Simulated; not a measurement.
Functionals compared on NH2 on the 1x1 (100) surface of rock-salt MgO (cut with top plane Mg + O), one in a 2x2 cell, started at the site 'top Mg', in the program (plane waves, PAW). The structure was relaxed with PBE; the other rows are single points on it, each with its references at the same level. Cutoff 420 eV (500 eV for r2SCAN). The points keep PBE's geometry, so the relaxation of a polaron and the settling of charge on one site are left out. All four functionals used the same 3x3x1 mesh.

Host crystal: rock-salt MgO, with a band gap (PBE, scalar-relativistic without spin-orbit coupling).

Model: 35-atom slab, 6.4 Å thick at the start under the adsorbate (thin: gaps and levels are the slab's own), 3x3x1 mesh, Fermi-Dirac 0.01 eV, dipole correction, 16 atoms held, the rest relaxed; symmetry of the start imposed; spin-polarised, ending with about 1.0 μB a cell; orders that need a larger cell were not tried, no spin-orbit, no U, no dispersion correction. It is one chosen start, not shown to be the lowest state of the adsorbate. These notes are the PBE run's. RPBE: The program's check for a lower electronic state was not made. r2SCAN: The program's check for a lower electronic state was not made. HSE06: The program's check for a lower electronic state was not made. Adsorption energies are against NH3(g) − ½ H2(g). A negative adsorption energy means that the adsorbate is more stable on the surface than in its reference.

| functional | adsorption energy (eV) | magnetic moment of the cell (μB) |
|---|---|---|
| PBE | 2.13 | 1.00 |
| RPBE | 2.13 | 1.00 |
| r2SCAN | 1.98 | 1.00 |
| HSE06 | (withheld) | 1.00 |

### Question
What belongs in the gaps?

### Answer

- HSE06, adsorption energy (eV): 2.28

The program is a first-principles code.
